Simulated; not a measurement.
Start of a relaxation of TiSe2 on TiSe2 on TiSe2 on TiSe2 (TiSe2 octahedral (1T); facing atoms over hollows or bridges):

```xyz
12
Lattice="3.4830 0.0000 0.0000 -1.7415 3.0163 0.0000 0.0000 0.0000 39.7000" Properties=species:S:1:pos:R:3 pbc="T T T"
Se     1.7415     1.0054     9.0000
Ti     0.0000     0.0000    10.5500
Se     0.0000     2.0109    12.1000
Se     1.7415     1.0054    15.2000
Ti     0.0000     0.0000    16.7500
Se     0.0000     2.0109    18.3000
Se     1.7415     1.0054    21.4000
Ti     0.0000     0.0000    22.9500
Se     0.0000     2.0109    24.5000
Se     1.7415     1.0054    27.6000
Ti     0.0000     0.0000    29.1500
Se     0.0000     2.0109    30.7000
```

The numbers are results of PBE+D3(BJ) (plane waves to 420 eV, PAW), not measurements. No spin–orbit coupling; the runs are not spin-polarised. Its k-point mesh 15×15×1, Fermi–Dirac width 0.05 eV. A dipole correction is on.

Held fixed: the whole cell; free forces relaxed under 0.012 eV/Å.

What does it relax into, and how much energy is released?

The energy falls by 0.074 eV, and the end has space group P-3m1, which the start had and the run cannot lower; the largest move of an atom within the cell is 0.451 Å (Se10).

```xyz
12
Lattice="3.4830 0.0000 0.0000 -1.7415 3.0163 0.0000 0.0000 0.0000 39.7000" Properties=species:S:1:pos:R:3 pbc="T T T"
Se     1.7415     1.0054     9.4301
Ti     0.0000     0.0000    11.0007
Se     0.0000     2.0109    12.5509
Se     1.7415     1.0054    15.3475
Ti     0.0000     0.0000    16.9027
Se     0.0000     2.0109    18.4568
Se     1.7415     1.0054    21.2432
Ti     0.0000     0.0000    22.7973
Se     0.0000     2.0109    24.3525
Se     1.7415     1.0054    27.1491
Ti     0.0000     0.0000    28.6993
Se     0.0000     2.0109    30.2699
```
